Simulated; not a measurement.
A structure of Al 3C slid on a slip plane off equilibrium:

```
CELL_PARAMETERS angstrom
      2.85810     0.00000     0.00000
     -1.42905     2.47518     0.00000
      0.00000     1.32010    21.00264
ATOMIC_POSITIONS crystal
  Al 0.00000 0.00000 0.00000
  Al 0.30370 0.60741 0.11111
  Al 0.60741 0.21482 0.22222
  Al 0.91111 0.82222 0.33333
  Al 0.21481 0.42963 0.44444
  Al 0.51852 0.03704 0.55556
  Al 0.82222 0.64444 0.66667
  Al 0.12593 0.25185 0.77778
  Al 0.42963 0.85926 0.88889
```

The numbers are results of PBE (plane waves to 420 eV, PAW), not measurements. Spin–orbit coupling is left out. Its k-point mesh 21×21×3, Fermi–Dirac width 0.05 eV.

Task: What forces act on the atoms (eV/Å, in the order given)?

Result: 
| atom | Fx | Fy | Fz |
|---|---|---|---|
| Al1 | 0.000 | 0.076 | 0.117 |
| Al2 | 0.000 | -0.024 | 0.043 |
| Al3 | 0.000 | 0.006 | -0.014 |
| Al4 | 0.000 | 0.001 | -0.002 |
| Al5 | 0.000 | 0.000 | 0.000 |
| Al6 | 0.000 | -0.001 | 0.002 |
| Al7 | 0.000 | -0.006 | 0.014 |
| Al8 | 0.000 | 0.024 | -0.043 |
| Al9 | 0.000 | -0.076 | -0.117 |
